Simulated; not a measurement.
Take Au in the fcc (Cu type) structure (space group Fm-3m, No. 225; a = 4.083 Å; relaxed with 0.1 eV smearing) as the base. Axes: x, y, z lie along the cube axes.

Method: DFT with PBEsol, PAW potentials and a 420 eV plane-wave cutoff, no spin-orbit coupling, earlier PAW set.

Strains are applied to the cell and any free atomic positions relax.

One change was made to it. Results:

| quantity | base | after |
|---|---|---|
| energy relative to the base (free energy F) | 0 meV/atom | +1.0 meV/atom |
| pressure (mean of the normal stresses, compression positive) | 0.0 GPa | 0.2 GPa |

Question: Name the change that was made.
A. strain tensor (xx, yy, zz, yz, xz, xy) = (−0.12, −0.38, +0.43, −0.78, +0.43, −0.52) %
B. isotropic strain +2.52 %
C. isotropic strain +3.72 %

Answer: A, strain tensor (xx, yy, zz, yz, xz, xy) = (−0.12, −0.38, +0.43, −0.78, +0.43, −0.52) %. For comparison, the energy relative to the base in the other runs: isotropic strain +3.72 % gives +97 meV/atom; isotropic strain +2.52 % gives +47 meV/atom.

No phonon test of stability was made.
